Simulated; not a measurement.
CsCl-type CuZn, treated with LDA (plane waves, PAW).

Settings: plane-wave cutoff 520 eV, 16×16×16 k mesh, Fermi–Dirac smearing 0.1 eV, perturbation theory, no spin polarisation, scalar-relativistic PAW data made under PBE.

The cell has the measured lattice parameters. Conventional cell: a = 2.9575 Å, b = 2.9575 Å, c = 2.9575 Å, α = 90.00°, β = 90.00°, γ = 90.00°.

Space group Pm-3m (No. 221); a = b = c = 2.958 Å, α = β = γ = 90.00°

| atom | site | symmetry | x | y | z |
|---|---|---|---|---|---|
| Zn | 1b | m-3m | 0.5000 | 0.5000 | 0.5000 |
| Cu | 1a | m-3m | 0.0000 | 0.0000 | 0.0000 |

Harmonic phonon frequencies (cm⁻¹; i marks an imaginary mode):

```tsv
q point	frequencies
Γ	0 0 0 175 175 175
X	125 125 127 127 130 157
M	15i 15i 135 143 196 196
R	113 113 113 143 143 143
```

Imaginary modes appear, so the structure is dynamically unstable at this level when held at the measured lattice parameter. This doesn't show that it is unstable at LDA's own lattice parameter, or that real β-brass is.

Note: the run finds an imaginary mode (15i cm⁻¹), so the cell is a saddle point at this level; the cell isn't this level's own, so it is under some stress, which shifts stiffness and frequencies.

The program is a code for electronic structure.
